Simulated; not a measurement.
Structure of amorphous Ge30S30 (periodic cell):

```xyz
60
Lattice="11.5968 0.0000 0.0000 0.0000 11.5968 0.0000 0.0000 0.0000 11.5968" Properties=species:S:1:pos:R:3 pbc="T T T"
Ge    10.4053     8.8173     9.7680
Ge     6.2165     6.2570     3.7439
Ge     1.6605     1.9412     5.7081
Ge     1.9941     7.5055     0.1082
Ge     5.9253     3.9876     0.8287
Ge    10.5988     4.7477     6.7195
Ge     6.1254     5.6295     9.6532
Ge     5.2149     1.4849     4.0420
Ge     4.1855     7.1929     5.0169
Ge     6.2470     1.2536     9.5893
Ge     4.5246     3.4614     7.1733
Ge     8.6112    10.9192     0.0213
Ge     4.9699    11.2553     1.0794
Ge     4.3404    10.6091     5.7312
Ge    10.1117     2.9699     4.9283
Ge    11.2125     9.9609     1.7217
Ge     0.1103    11.1775     5.2266
Ge     9.8106     6.4485     3.5781
Ge     3.0436     0.1942     8.4354
Ge     6.6380     3.7401     4.0218
Ge     0.3008    10.9822    10.0085
Ge     6.6214     5.9856     7.0455
Ge    11.1635     5.2555    11.2327
Ge     6.1051     7.8376     0.8638
Ge     9.2077     4.9086     9.5574
Ge     1.5199     5.1040     3.5067
Ge     6.4645     9.1803     8.6203
Ge     9.0597     9.7328     6.5947
Ge     7.0556     8.7957     3.4932
Ge     0.2090     2.3078     9.3522
S      3.9836     1.4279     1.9983
S      9.3524     8.7760     0.4136
S      4.8626     5.9890     1.7933
S      4.7012    11.1876    10.4259
S      1.0071     3.6092     7.3354
S      4.2379     6.0070     7.0793
S      8.7038     7.9187     8.4174
S     11.3474     9.7141     7.0039
S      5.1679     7.7183    10.1856
S      4.6468     4.0777    10.4239
S      1.5015     9.8558     0.2325
S      9.9667     0.9197     5.9667
S      9.3433     8.6965     4.2794
S      0.1033     6.1818     5.1239
S     10.5803     0.3870     0.3735
S      8.0166    11.0498     9.4726
S      0.1661     6.4488     1.7522
S      6.8801     3.6394     6.4174
S      8.7282     3.2123     3.1680
S      3.0621     9.7153     7.4970
S      7.6626     5.4384    11.4179
S      5.9515     8.8459     5.7089
S      7.1850     0.2575     1.4500
S      0.5234     2.7707     3.7533
S      0.4522     7.1025     9.8877
S      4.3574     9.2807     1.8759
S      1.1304     3.6664    11.0045
S      3.6296     3.0772     4.9468
S      5.2081     0.7551     7.3855
S      9.4928     2.6657     9.3552
```

Calculation: PBE, scalar-relativistic without spin-orbit coupling (plane waves to 420 eV, PAW).

The cell was made by melting and quenching with the CHGNet potential and then relaxed with DFT. The hot cell started wider than the set density and was brought back towards it in steps. It is the lowest in DFT energy of 4 quenches. It is a model cell: composition and starting density were chosen by hand, and all elements were melted together. No dispersion term was used. Its density started from a set value of 3.34 and ended at 3.34 g/cm³. The quench (nominally 86 K/ps over its main leg) was far faster than any real one, so the model tends to hold more defects than a real film. Values belong to this one cell and scatter from quench to quench. The volume was held where the preparation left it, at a PBE pressure of 0.5 GPa. Stress components on the final sampling reach 0.7 GPa.

Neighbours within Ge-Ge 2.85 Å, Ge-S 2.78 Å, S-S 2.39 Å count as bonded.

Give the coordination numbers, mean bond lengths and angles.


Mean coordination of Ge: 3.23 (1 with 2, 21 with 3, 8 with 4)
Mean coordination of S: 2.70 (10 with 2, 19 with 3, 1 with 4)
Mean Ge-S bond: 2.420 Å (spread 0.108 Å, 81 counted)
Mean Ge-Ge bond: 2.622 Å (spread 0.048 Å, 8 counted)
Bond angle at Ge: mean 100.2°, spread 13.4°
Bond angle at S: mean 101.6°, spread 15.3°

List the pairs of like atoms that count as bonded by the rules above.

Ge1-Ge21 (2.64 Å), Ge2-Ge9 (2.57 Å), Ge2-Ge20 (2.57 Å), Ge2-Ge29 (2.69 Å), Ge6-Ge15 (2.57 Å), Ge7-Ge22 (2.68 Å), Ge8-Ge20 (2.67 Å), Ge23-Ge25 (2.60 Å).
